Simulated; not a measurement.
Start of a relaxation of antimonene on antimonene on antimonene (facing atoms over hollows or bridges; antimonene a predicted or substrate-bound sheet, here free):

```yaml
crystal:
  lattice:
    - [4.06908, 0.00000, 0.00000]
    - [-2.03454, 3.52392, 0.00000]
    - [0.00000, 0.00000, 29.62000]
  atoms:
    - { symbol: Sb, position: [0.33333, 0.66667, 0.30385] }
    - { symbol: Sb, position: [0.66667, 0.33333, 0.35922] }
    - { symbol: Sb, position: [0.33333, 0.66667, 0.47232] }
    - { symbol: Sb, position: [0.00000, 0.00000, 0.52768] }
    - { symbol: Sb, position: [0.33333, 0.66667, 0.64078] }
    - { symbol: Sb, position: [0.66667, 0.33333, 0.69615] }
```

All values below come from PBE+D3(BJ) (plane waves to 420 eV, PAW). No spin–orbit coupling. Its k-point mesh 9×9×1, Fermi–Dirac width 0.01 eV. A dipole correction is on.

Held fixed: the whole cell; free forces relaxed under 0.012 eV/Å.

**Question.** What does it relax into, and how much energy is released?

**Answer.** The energy falls by 0.187 eV, and the end has space group P3m1, which the start had and the run cannot lower; the largest move of an atom within the cell is 0.686 Å (Sb2).

```yaml
crystal:
  lattice:
    - [4.06908, 0.00000, 0.00000]
    - [-2.03454, 3.52392, 0.00000]
    - [0.00000, 0.00000, 29.62000]
  atoms:
    - { symbol: Sb, position: [0.33333, 0.66667, 0.32618] }
    - { symbol: Sb, position: [0.66667, 0.33333, 0.38238] }
    - { symbol: Sb, position: [0.33333, 0.66667, 0.47214] }
    - { symbol: Sb, position: [0.00000, 0.00000, 0.52804] }
    - { symbol: Sb, position: [0.33333, 0.66667, 0.61779] }
    - { symbol: Sb, position: [0.66667, 0.33333, 0.67348] }
```
